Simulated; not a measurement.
## Rock-salt CdS (the high-pressure phase, relaxed at zero pressure): properties by level of theory

| level (code) | lattice constant a (Å) | formation enthalpy (eV/atom) |
|---|---|---|
| rVV10 | 5.524 | -0.580 |
| r²SCAN-D4 | 5.431 | -0.753 |
| r²SCAN+rVV10 | 5.428 | -0.748 |

Caveats: the relaxation could not lower the start's symmetry, so the cell can be a saddle point above a distorted one (all rows). The program's density-functional and Hartree–Fock values are scalar-relativistic unless marked +SOC, with PAW data made under PBE.

Static lattice: no zero-point or thermal effects.

The program is a quantum-chemistry and plane-wave code.
